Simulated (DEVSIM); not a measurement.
System: n-channel Ge fully depleted SOI MOSFET with ZrO2, at 300 K.

```yaml
gate_length: 60 nm
source_drain_length: 48 nm
dielectric_thickness: 13.5 nm
lateral_straggle: 2.8 nm
underlap: 0 nm
body_thickness: 16.1 nm
buried_oxide: 10 nm
gate_work_function: 4.25 eV
source_and_drain_doping: 8.3e19 cm⁻³, Gaussian tails under the gate
body_doping: 5e17 cm⁻³
lifetime: 1e-8 s
supply: 1 V
back_work_function: 4.76 eV
back_or_body_bias: -1 V
```

All mobilities are scaled by 0.2; velocity saturation, μ/(1 + (μE/vsat)^b)^(1/b) with b = 2 for electrons and 1 for holes and E the electric field along each mesh edge, is on. Mobility is μmin + (μ − μmin)/(1 + (N/Nref)^α).

The device is made up for the run: typed textbook-type constants, with dimensions and the other settings drawn at random. Values at 300 K.

Ge: gap (eV) 0.664, affinity (eV) 4, permittivity 16, Nc (cm⁻³) 1.04e19, Nv (cm⁻³) 6e18, μn (cm²/Vs) 3900, μp (cm²/Vs) 1900, μn,min 150, μp,min 100, Nref,n 2.6e17, Nref,p 4e17, αn 0.56, αp 0.6, vsat,n (cm/s) 6.5e6, vsat,p (cm/s) 6e6. ZrO2: gap (eV) 5.7, affinity (eV) 2.6, permittivity 25. SiO2: gap (eV) 9, affinity (eV) 0.9, permittivity 3.9.

Simulated with DEVSIM: 2D drift-diffusion, Boltzmann statistics, complete ionisation; no quantum confinement, tunnelling, impact ionisation, self-heating, contact resistance or fringe fields beside the gate. Metal contacts follow the ideal Schottky-Mott rule: no Fermi-level pinning, no interface dipoles.

Transfer curves, |Id| in μA/μm:

| Vg (V) | Vd = 0.05 V | Vd = 1 V |
|---|---|---|
| -0.3 | 4.579e-7 | 1.059e-5 |
| -0.25 | 1.093e-6 | 2.551e-5 |
| -0.2 | 2.820e-6 | 6.472e-5 |
| -0.15 | 7.770e-6 | 0.0001746 |
| -0.1 | 2.245e-5 | 0.0005043 |
| -0.05 | 6.731e-5 | 0.001549 |
| 0 | 0.0002088 | 0.005008 |
| 0.05 | 0.0006682 | 0.01652 |
| 0.1 | 0.002196 | 0.05469 |
| 0.15 | 0.007356 | 0.1792 |
| 0.2 | 0.02488 | 0.5735 |
| 0.25 | 0.08399 | 1.756 |
| 0.3 | 0.2786 | 4.962 |
| 0.35 | 0.8874 | 12.31 |
| 0.4 | 2.604 | 25.77 |
| 0.45 | 6.641 | 45.70 |
| 0.5 | 14.05 | 71.07 |
| 0.55 | 24.68 | 100.5 |
| 0.6 | 37.38 | 133.0 |
| 0.65 | 50.94 | 167.7 |
| 0.7 | 64.55 | 204.0 |
| 0.75 | 77.78 | 241.8 |
| 0.8 | 90.43 | 280.6 |
| 0.85 | 102.4 | 320.3 |
| 0.9 | 113.7 | 360.7 |
| 0.95 | 124.4 | 401.8 |
| 1 | 134.5 | 443.4 |

Work out the subthreshold swing at low drain bias from the rows at 0.15 and 0.2 V, and compare it with the thermal limit.

log10(0.02488/0.007356) = 0.529 over 50.0 mV, so S = 94.5 mV/decade. The limit kT/q ln 10 is 59.5 mV/decade; the ratio is 1.59. This is the steepest step of the table.

Find both thresholds at the constant current 0.1 μA × (1 μm/L) a micrometre, and the DIBL.

The current is 1.67 μA/μm. Interpolating ln Id gives 0.379 V and 0.248 V; their difference over the 0.95 V of drain bias is 140 mV/V.

Give the natural length λ = √(ε_body t_body t_ox / (ε_ox)) and the gate length in units of it.

λ = 11.8 nm and L/λ = 5.1. The formula is that for thin layers, and L is the gate's length, not the shorter one between the doping tails.

Source and drain are degenerate, where Boltzmann statistics are only rough. The electric field that drives the saturation includes the junctions' built-in field, which lowers the mobility there even at small currents: subthreshold currents come out too low, a known weakness of this choice.
